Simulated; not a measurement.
**How far to go with the k-point mesh at a smearing width of 0.3 eV: MgB2 (P6mm, 3 atoms in the cell)**

```
MgB2
1.0
    1.55272    -2.68940     0.00000
    1.55272     2.68940     0.00000
    0.00000     0.00000     3.53760
Mg B
1 2
Direct
  0.00000   0.00000   0.01413
  0.33333   0.66667   0.50000
  0.66667   0.33333   0.50000
```

Level of theory: PBEsol, default PAW files made with PBE (plane waves).

Base settings: basis.ecutwfc = 420 eV; kpoints.mp_grid.grid = 12 12 9; hamiltonian.xc = pbesol; hamiltonian.pseudopotentials = {kind: paw} (the program's default PAW files); scf.occupations.method = fermi_dirac; scf.occupations.width = 0.1 eV.

In this ladder: scf.occupations.width = 0.3 eV.

Only quantities that move along the ladder and can be compared are tabulated.

The count of work is k-points × plane waves × bands × iterations; it is no time. 

The starting cell has typed, rounded lattice constants, without a prior relaxation at this level. Its lattice was rescaled by up to half a per cent. One atom was moved a little off its site on purpose. In the base run, with a pressure of about -6 GPa the cell is away from its equilibrium volume at this level. The program's pressure includes its estimate of the finite-basis (Pulay) stress.

Steps (kpoints.mp_grid.grid): 4 4 3; 5 5 4; 6 6 5; 8 8 6; 9 9 7; 11 11 8; 13 13 10; 16 16 12; 24 24 18; 29 29 22.

Task: What is the coarsest kpoints.mp_grid.grid that holds the pressure within 0.1 GPa of the last step, with all finer ones?

Result: 6 6 5, at 0.021 of the last step's count of work; the step before is off by 0.18 GPa.

Task: What is the coarsest kpoints.mp_grid.grid that holds the free energy within 0.5 meV/atom of the last step, with all finer ones?

Result: 8 8 6, at 0.039 of the last step's count of work; the step before is off by 0.79 meV/atom.

```csv
kpoints.mp_grid.grid,free energy less the last step's (meV/atom),pressure (GPa),count of work / last
4 4 3,34.65,-5.20,0.0078
5 5 4,2.06,-5.44,0.015
6 6 5,-0.79,-5.29,0.021
8 8 6,-0.39,-5.25,0.039
9 9 7,0.34,-5.24,0.047
11 11 8,0.10,-5.26,0.078
13 13 10,0.01,-5.26,0.12
16 16 12,0.00,-5.26,0.21
24 24 18,0.00,-5.26,0.60
29 29 22,0.00,-5.26,1.0
```

Keys are those of the program.
